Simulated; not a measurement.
## MD summary: NaCl near 300 K

System: NaCl (rock salt), cell Na32Cl32, with the crystal as the starting point [in the run: it stayed crystalline; mean temperature 310 K (target 300 K); density 2.00 g/cm³, volume +8 % from the start crystal's].

Level of theory: PBE (plane waves, PAW).

- number of atoms: 64
- time step: 2.0 fs; target pressure 0 GPa
- sampled time: 3.5 ps (NVE); in preparation the cell's shape was held
- plane-wave cutoff: 420 eV
- k-points: Γ only
- Fermi-Dirac width: 0.026 eV
- spin: not polarised; no spin-orbit coupling

- mean temperature: 310 ± 1 K
- mean pressure: -0.07 ± 0.01 GPa
- volume per atom: 24.2 Å³
- density: 2.00 g/cm³
- first peak of g(Cl-Cl): 4.08 Å, height 6.2
- first peak of g(Cl-Na): 2.85 Å, height 6.4
- first minimum of g(Cl-Na): near 3.9 Å (within a stretch where g is nil)
- first peak of g(Na-Na): 4.09 Å, height 5.5
- coordination of Cl (bonds up to Cl-Na 3.90 Å): 6.00 (6-fold 100 %)
- coordination of Na (bonds up to Cl-Na 3.90 Å): 6.00 (6-fold 100 %)
- Cl-Na-Cl angle: mean 106°, spread 33°, most frequent near 88°
- Na-Cl-Na angle: mean 106°, spread 33°, most frequent near 88°
- state: no diffusion is seen within 3.5 ps, and the crystal keeps its order
- mean vibrational (phonon) frequency: 4.0 THz
- list of vibrational (phonon) peaks (above a quarter of the tallest; of peaks within two resolution widths the taller alone): 2.9, 4.3, 5.7 THz (resolution 0.6 THz)
- Kohn-Sham gap at the supercell's Γ point, along the run: mean 4.53 eV, spread 0.07, from 4.31 to 4.68 eV

Preparation at the same level, by Langevin dynamics: warm 0.08 ps from 600 K down to 300 K; settle 0.82 ps at 300 K, volume free; hold 0.15 ps at 300 K. A crystal that survives a few picoseconds in a small periodic cell needn't be the stable phase at this temperature. On the run's last frame a denser k-mesh moved the forces by 0.001 eV/Å rms, the static pressure by -0.02 GPa and the free energy by -1 meV/atom, which is about how far such values are converged. Warnings of the run: stress scf threshold loose, symmetry auto disabled.

Averages come from a short run of a small periodic cell.
